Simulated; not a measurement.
Defect migration in CsCl (Pm-3m): interstitial H, charge state +1. Computed with PBE, PAW (plane waves to 420 eV).

Cell of 54 host sites held at the relaxed PBE lattice; the Γ point alone; Fermi-Dirac width 0.01 eV, spin-restricted; finite-size errors left in. Energies are static. Spin-orbit coupling is left out. The charge state is imposed; whether it is stable for some Fermi level was not computed. Sites that were not tried may lie lower.

Barriers: single points on a 2×2×2 k-point mesh shifted by half a step at the bands' geometries.

Relaxed starting cell (atoms counted from 1):

```
CELL_PARAMETERS angstrom
     12.60877     0.00000     0.00000
      0.00000    12.60877     0.00000
      0.00000     0.00000    12.60877
ATOMIC_POSITIONS crystal
  Cs 0.99812 0.00126 0.99982
  Cs 0.99767 0.98568 0.31827
  Cs 0.99774 0.98572 0.68131
  Cs 0.99816 0.33268 0.99979
  Cs 0.99780 0.34879 0.31827
  Cs 0.99777 0.34865 0.68128
  Cs 0.99784 0.66700 0.99970
  Cs 0.99812 0.66726 0.33401
  Cs 0.99818 0.66719 0.66544
  Cs 0.33184 0.00081 0.99965
  Cs 0.33438 0.99583 0.32853
  Cs 0.33439 0.99585 0.67078
  Cs 0.33189 0.33322 0.99968
  Cs 0.33443 0.33808 0.32856
  Cs 0.33439 0.33810 0.67080
  Cs 0.33208 0.66700 0.99970
  Cs 0.33184 0.66696 0.33352
  Cs 0.33190 0.66697 0.66594
  Cs 0.66441 0.00085 0.99970
  Cs 0.66151 0.99584 0.32863
  Cs 0.66151 0.99585 0.67081
  Cs 0.66445 0.33319 0.99972
  Cs 0.66158 0.33802 0.32864
  Cs 0.66157 0.33803 0.67082
  Cs 0.66352 0.66702 0.99966
  Cs 0.66441 0.66690 0.33351
  Cs 0.66448 0.66693 0.66583
  Cl 0.16520 0.16705 0.17075
  Cl 0.12239 0.16713 0.49973
  Cl 0.16518 0.16703 0.82869
  Cl 0.16601 0.50185 0.16495
  Cl 0.16523 0.49609 0.49971
  Cl 0.16600 0.50181 0.83452
  Cl 0.16589 0.83233 0.16502
  Cl 0.16515 0.83814 0.49972
  Cl 0.16593 0.83229 0.83449
  Cl 0.49802 0.16695 0.16726
  Cl 0.49712 0.16694 0.49970
  Cl 0.49802 0.16697 0.83213
  Cl 0.49790 0.49944 0.16724
  Cl 0.49804 0.49937 0.49970
  Cl 0.49790 0.49945 0.83218
  Cl 0.49785 0.83448 0.16720
  Cl 0.49801 0.83450 0.49968
  Cl 0.49787 0.83451 0.83217
  Cl 0.83092 0.16705 0.17077
  Cl 0.87327 0.16736 0.49986
  Cl 0.83090 0.16701 0.82896
  Cl 0.82992 0.50191 0.16488
  Cl 0.83091 0.49622 0.49971
  Cl 0.82993 0.50188 0.83459
  Cl 0.82992 0.83223 0.16492
  Cl 0.83089 0.83803 0.49972
  Cl 0.82996 0.83220 0.83456
  H  0.99822 0.16727 0.49977
```
Cell charge +1.

End state 1 differs by these moves (Å; atoms that move under 0.08 Å are left out):

```csv
atom,element,Δx,Δy,Δz
2,Cs,0.19,0.19,0.00
3,Cs,0.19,0.19,0.00
5,Cs,0.06,-0.15,0.13
6,Cs,0.06,-0.15,-0.13
8,Cs,0.06,-0.04,-0.07
9,Cs,0.06,-0.04,0.07
11,Cs,-0.04,0.06,0.07
12,Cs,-0.04,0.06,-0.07
14,Cs,-0.03,-0.05,0.06
15,Cs,-0.03,-0.05,-0.06
20,Cs,-0.15,0.06,-0.13
21,Cs,-0.15,0.06,0.13
26,Cs,-0.05,-0.03,-0.06
27,Cs,-0.05,-0.03,0.06
29,Cl,0.48,0.01,0.00
35,Cl,-0.06,-0.06,0.00
47,Cl,-0.53,-0.53,0.00
53,Cl,0.01,0.48,0.00
55,H,-2.10,-2.10,0.00
```

What forward and backward barriers to end state 1 does PBE, PAW give?

forward 0.52 eV, backward 0.52 eV; at the saddle point atom 55 has neighbours Cl at 1.30 Å. The saddle point's order was not checked, and it lies on a symmetry element of the cell, where a band can be held.
